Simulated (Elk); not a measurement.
Several settings converged on Sn (Im-3m, 1 atom in the cell)

```
CELL_PARAMETERS angstrom
     -1.88897     1.88897     1.88897
      1.88897    -1.88897     1.88897
      1.88897     1.88897    -1.88897
ATOMIC_POSITIONS crystal
  Sn 0.00000 0.00000 0.00000
```

Base method: LDA (PW92), all-electron FP-LAPW, Elk's shipped species files, APW+lo basis with extra local orbitals in Elk 10.2.4.

Base settings: xctype = 3; rgkmax = 8; stype = 3; swidth = 0.00367493 Ha; ngridk = 12 12 12; gmaxvr = 14 1/bohr; nxlo = 2; lorbcnd = true; lmaxi = 2.

**The width of Gaussian smearing**

In this ladder: stype = 0; ngridk = 20 20 20.

Narrow widths need finer meshes than wide ones, so the last steps can hold mesh noise.

Only quantities that move along the ladder and can be compared are tabulated; pressure and forces are left out, as mesh noise rules them at narrow widths.

| swidth | total energy (no entropy term) less the last step's (meV/atom) |
|---|---|
| 0.0367493 Ha | 140.37 |
| 0.0183747 Ha | 34.06 |
| 0.0110248 Ha | 11.48 |
| 0.00734986 Ha | 5.09 |
| 0.00367493 Ha | 0.97 |
| 0.00183747 Ha | 0.00 |

Widest swidth that holds the total energy (no entropy term) within 2 meV/atom of the last step, with all finer ones: 0.00367493 Ha; the step before is off by 5.1 meV/atom.

**The number of bands**

The mesh stays at the base's, so the ladder's end is converged at best in this setting alone.

Only quantities that move along the ladder and can be compared are tabulated.

| nempty | free energy less the last step's (meV/atom) |
|---|---|
| 1 per atom | 6.11 |
| 2 per atom | 0.00 |
| 3 per atom | 0.00 |
| 5 per atom | 0.00 |
| 9 per atom | 0.00 |
| 15 per atom | 0.00 |
| 31 per atom | 0.00 |

Coarsest nempty that holds the free energy within 5 meV/atom of the last step, with all finer ones: 2 per atom; the step before is off by 6.1 meV/atom.

On the base run: the starting cell comes from a database of computed structures (which also holds hypothetical and non-ambient phases and stackings), without a prior relaxation at this level. Its lattice was rescaled by up to half a per cent. Values depend on the basis (sphere radii, cutoffs, local orbitals), which need not be converged.

Left out of this page: 2 runs of the series outside the window shown, repeating another row's setting, or not comparable.
